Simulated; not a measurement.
## CdO: Cd → Fe

The reference is CdO in the rock salt structure (space group Fm-3m, No. 225; a = 4.706 Å).

Modification: Fe takes the place of Cd on all its sites, then cell and atoms are relaxed.

Method: r2SCAN (PAW; 500 eV plane waves; scalar-relativistic without spin-orbit coupling). Settings: 19×19×19 k-points, 0.05 eV Fermi–Dirac smearing, for the changed cell.

The volume per atom drops by 3.335 Å³ (13.03 Å³ → 9.69 Å³) and the density falls by 2.03 g/cm³, from 8.18 g/cm³ to 6.15 g/cm³. The lattice parameter a shrinks by 0.442 Å, from 4.706 Å to 4.264 Å and the space group is still Fm-3m (No. 225). The shortest interatomic distance decreases by 0.221 Å to 2.132 Å and the band gap becomes zero (base: 0.10 eV) (uncertain: the Fermi level lies in a band; the base alone). The magnetic state changes from not spin-polarised to ferromagnetic and the largest site moment goes from zero to 3.52 μB.

Stability against distortions was not tested. No Hubbard U is applied and the magnetic state is the run's own (FeO ferromagnetic); small cells can't hold the antiferromagnetic order that many such compounds have, so gaps and moments can be off. In its common phase, real FeO is an antiferromagnetic insulator at low temperature. A zero or small gap of CdO can be the functional's error rather than a property of the material.
